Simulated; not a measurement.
Take WS2 in the 2H-MoS2 type structure (space group P6_3/mmc, No. 194; a = 3.1543 Å, c = 12.1409 Å; layered, stacked along the Cartesian z axis) as the base. Axes: x lies along a and z along c of the hexagonal cell.

The values are results of PBE-D3(BJ)/PAW, without spin-orbit coupling, earlier PAW set, not measurements.

Perturbation: a pure shear with ε_yz = ε_zy = 0.0216; the atoms relax in the strained cell.

### Question
Predict the stress tensor and what it implies for the stiffness.

### Answer
Stress of the strained cell less that of the base (GPa, compression positive):
```
   0.13    0.00    0.00
   0.00    0.01   -0.80
   0.00   -0.80    0.30
```

Then −Δσ/γ with γ = 2ε = 0.0432 gives secant stiffness values (nonlinear terms included at this strain): C44 ≈ 19 GPa.

No phonon test of stability was made.
